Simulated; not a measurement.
Consider Pt in the fcc (Cu type) structure (space group Fm-3m, No. 225; relaxed with 0.1 eV smearing).

```
CELL_PARAMETERS angstrom
      0.00000     1.98603     1.98603
      1.98603     0.00000     1.98603
      1.98603     1.98603     0.00000
ATOMIC_POSITIONS crystal
  Pt 0.00000 0.00000 0.00000
```

Cartesian axes are those of the cell as printed.

Level of theory: Kohn–Sham DFT with the PBE functional, run with PAW and 420 eV plane waves, spin-orbit coupling left out.

Strains are applied to the cell and any free atomic positions relax.

One change was made to it. Results:

```csv
quantity,base,after
"pressure (mean of the normal stresses, compression positive)",0.0 GPa,-2.4 GPa
energy relative to the base (free energy F),0 meV/atom,+1.5 meV/atom
```

Question: What was done to the base?
(A) uniaxial strain ε_zz = +0.50 %
(B) uniaxial strain ε_zz = +2.50 %
(C) uniaxial strain ε_zz = −3.00 %
(D) uniaxial strain ε_zz = −1.50 %
(E) uniaxial strain ε_zz = +1.00 %

Answer: E, uniaxial strain ε_zz = +1.00 %. For comparison, the pressure in the other runs: uniaxial strain ε_zz = +2.50 % gives -5.6 GPa; uniaxial strain ε_zz = −1.50 % gives 3.9 GPa; uniaxial strain ε_zz = −3.00 % gives 8.2 GPa; uniaxial strain ε_zz = +0.50 % gives -1.2 GPa.

Stability against distortions was not tested. The final runs are not spin-polarised. Pt lies near a magnetic instability that expansion can trigger; it was not tested.
